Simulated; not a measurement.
Starting geometry of a relaxation of a model of amorphous Ge₁₂Sb₁₂Te₃₀C₃, as a machine-learned potential (CHGNet) left it. It is a model cell: composition and starting density were chosen by hand, and all elements were melted together.

```xyz
57
Lattice="12.1163 0.0000 0.0000 0.0000 12.1163 0.0000 0.0000 0.0000 12.1163" Properties=species:S:1:pos:R:3 pbc="T T T"
Ge     7.6039     9.3894     4.9996
Ge     2.8828     4.9512     7.1089
Ge     4.8078     8.3601     2.3292
Ge    11.0638     7.1322     6.2774
Ge     9.6109     2.5965     9.0102
Ge     9.9569     6.0281    11.8217
Ge     3.7547     3.7859     0.5063
Ge     2.3599     6.9684    10.3750
Ge     3.4401     1.0018     6.0866
Ge     2.2346     8.8530     0.8206
Ge     3.9783    11.5082     1.9116
Ge    11.9952    11.9617     7.4869
Sb     7.4965     1.8093     4.5137
Sb     1.9368     9.5886     4.2242
Sb     4.9943     4.9238     3.9432
Sb    11.8540     6.5873     2.5408
Sb     8.1225     5.7243     2.8230
Sb     2.6649    10.6782    10.0341
Sb     8.1310     2.5330     0.4129
Sb     6.8523    11.8891     7.9730
Sb     7.5014     6.1646     8.1478
Sb    12.0673     2.9132     4.4039
Sb     8.9475     8.5474     2.2596
Sb     5.2767     8.9199    10.7378
Te     0.6279     5.4744     0.1367
Te     2.5264     3.6440     3.0924
Te     8.0929     0.3932    10.4747
Te     8.0963     7.7477    10.6958
Te     3.0829     4.1207     9.9348
Te     1.1661     2.6801     6.9831
Te     4.3192     0.7632     8.8634
Te     9.0387     5.3673     5.6174
Te     2.2550    10.3624     7.0769
Te    10.4579     9.3395     4.7847
Te     9.4490     1.0249     6.4967
Te     1.3209     0.2693     4.0439
Te    11.8396     1.1682    10.1219
Te     0.0910     7.6640     8.9452
Te     8.0239     9.1258     7.6770
Te    10.7424     2.7811     1.7879
Te     4.5028     6.9851     8.4828
Te    10.7993     5.0266     9.1432
Te     2.1655     0.3306     0.1953
Te    11.8752     9.3609     1.1152
Te     5.3251     3.3167     6.2703
Te     6.3858    10.1745     1.0795
Te     5.7412    11.5790     5.0481
Te     5.3444     7.7171     4.9048
Te    11.2199    10.5480     9.6331
Te     9.0794     0.4870     2.5405
Te     7.2214     3.8615     9.9224
Te     5.5898     5.8426     1.0385
Te     1.4582     6.5859     5.1285
Te     5.5158     1.9149     1.5721
C      9.7873     6.5491     1.6438
C      3.0431     8.7186    11.1407
C      3.2295     9.6352     2.3525
```

Computed with PBE-D3(BJ), scalar-relativistic without spin-orbit coupling, PAW (unnamed code default set, large-core Te) (plane waves to 420 eV). Sampling: one k-point at (1/4, 1/4, 1/4); Fermi-Dirac width 0.05 eV; no spin polarisation. The cell may change its volume and shape.

Neighbours within Ge-Ge 2.85 Å, Ge-Sb 3.11 Å, Ge-Te 3.08 Å, Ge-C 2.34 Å, Sb-Sb 3.34 Å, Sb-Te 3.42 Å, Sb-C 2.58 Å, Te-Te 3.31 Å, Te-C 2.57 Å, C-C 1.82 Å count as bonded.

Problem. What does the relaxation do?

Solution. The energy falls by 177 meV/atom in 55 steps, and the largest force component goes from 0.86 to 0.019 eV/Å. The run converged. The volume changes by -6.8 %, to 1657.3 Å³ (the energy change holds a step of up to some meV/atom where a fresh plane-wave basis is taken at the new cell). Stress components of up to 0.0 GPa stay. Mean coordination at one set of cut-offs (metal atoms count anions alone where O, N, F or Cl are present): Ge 4.25 to 3.58, Sb 4.50 to 5.00, Te 3.23 to 3.37, C 4.00 to 4.00.

Problem. How do the atoms move (Å, apart from the cell's own change and a common shift)?

Solution. 
| atom | dx | dy | dz |
|---|---|---|---|
| Te49 | -1.54 | -1.49 | 0.79 |
| Te43 | 1.56 | 0.51 | 0.18 |
| Ge11 | -0.50 | 0.65 | 1.43 |
| Sb22 | -0.25 | 0.19 | 1.60 |
| Te37 | -0.01 | -1.51 | 0.37 |
| Ge12 | -0.70 | -1.32 | 0.35 |
| Ge10 | 0.50 | 1.34 | -0.16 |
| Sb23 | 0.67 | 0.71 | -0.91 |
| Te40 | 0.80 | 0.25 | -1.00 |
| Te32 | 0.51 | -0.08 | -1.16 |
| Ge7 | -1.15 | 0.29 | -0.25 |
| Ge8 | 1.16 | 0.11 | 0.10 |
| Te42 | -0.50 | 0.28 | -0.99 |
| Te38 | 1.02 | -0.37 | 0.34 |
| Sb24 | 0.20 | 1.09 | 0.13 |
| Te30 | 0.25 | -0.20 | 1.04 |
| Sb14 | -0.72 | -0.08 | -0.78 |
| Te25 | -0.41 | -0.21 | -0.92 |
| Te54 | 0.56 | 0.04 | 0.85 |
| Te50 | 0.69 | 0.63 | -0.15 |
| Te29 | 0.93 | -0.14 | 0.01 |
| Te53 | -0.29 | -0.56 | 0.59 |
| Te52 | -0.83 | 0.17 | -0.14 |
| Te33 | -0.62 | -0.21 | -0.56 |
| Ge4 | -0.58 | 0.56 | -0.19 |
| Sb16 | -0.59 | -0.52 | -0.18 |
| Sb18 | -0.35 | -0.48 | -0.52 |
| Te28 | -0.59 | -0.49 | -0.07 |
| Te44 | 0.65 | -0.12 | -0.39 |
| Te36 | -0.58 | 0.29 | -0.42 |
| Te35 | 0.60 | -0.15 | 0.45 |
| Ge9 | -0.32 | -0.54 | 0.40 |
| Te41 | 0.32 | 0.63 | -0.24 |
| C56 | 0.52 | 0.51 | 0.07 |
| Te34 | -0.22 | 0.39 | -0.57 |
| Te48 | -0.49 | 0.50 | 0.14 |
| Ge6 | -0.40 | -0.50 | -0.12 |
| Te51 | 0.04 | -0.57 | -0.27 |
| Te27 | 0.28 | -0.43 | 0.37 |
| Te47 | 0.59 | 0.15 | 0.11 |
| Ge5 | 0.41 | 0.03 | 0.46 |
| Sb21 | -0.20 | -0.51 | -0.26 |
| Sb17 | -0.26 | 0.40 | -0.37 |
| Te46 | 0.21 | -0.17 | 0.51 |
| Ge1 | -0.08 | -0.43 | -0.36 |
| Te39 | -0.03 | -0.32 | -0.46 |
| Sb20 | 0.45 | 0.27 | 0.06 |
| Te26 | -0.31 | 0.35 | 0.22 |
| Ge2 | 0.00 | 0.02 | 0.51 |
| Te31 | 0.16 | -0.47 | 0.02 |
| Sb19 | 0.07 | 0.26 | 0.37 |
| C55 | -0.24 | 0.22 | -0.31 |
| C57 | -0.07 | 0.40 | 0.19 |
| Ge3 | -0.15 | 0.26 | 0.26 |
| Sb13 | 0.28 | 0.25 | 0.12 |
| Te45 | -0.26 | 0.10 | -0.13 |
| Sb15 | -0.17 | 0.00 | -0.16 |
